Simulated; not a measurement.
The starting structures come from a database of crystals and need not be the phases stable at ambient conditions.

 Where the default PAW files enter, the runs use the earlier of the program's two default sets.

By PBEsol, the system below comes out a metal.

The ballistic (Sharvin) conductance counts the channels at the Fermi level: G/A = (e²/h) × channels of both spins per area.

Given:

```
CELL_PARAMETERS angstrom
      3.89994     0.00000     0.00000
      0.00000     4.81744     0.00000
      1.94997     0.00000     3.27612
ATOMIC_POSITIONS crystal
  Fe 0.33333 0.32093 0.33333
  Fe 0.66667 0.67907 0.66667
  Fe 0.00000 0.50000 0.00000
  Fe 0.00000 0.00000 0.00000
  Si 0.66667 0.18118 0.66667
  Si 0.33333 0.81882 0.33333
```

Space group of this cell: C2/m. The cell is strained (lengths along the current scaled by 0.97, ions clamped); by PBEsol its mean pressure is 4.1 GPa.

Signs of the converged moments (0: under 0.4 μB), in the order of the atoms: + + + 0 0 0.

The current flows along the normal of the first two printed cell vectors. No spin-orbit coupling; the value is a mean over 0.1 eV about the Fermi level. The run is spin-polarised; it started with the fourth Fe's moment opposite to those of the other three, which was not kept, and the state reached was not compared with others.

State the ballistic conductance per area according to the program with PBEsol.

0.39 × 10¹⁵ S/m² for both spins, 0.36 from spin up and 0.027 from spin down (polarisation 86 %).
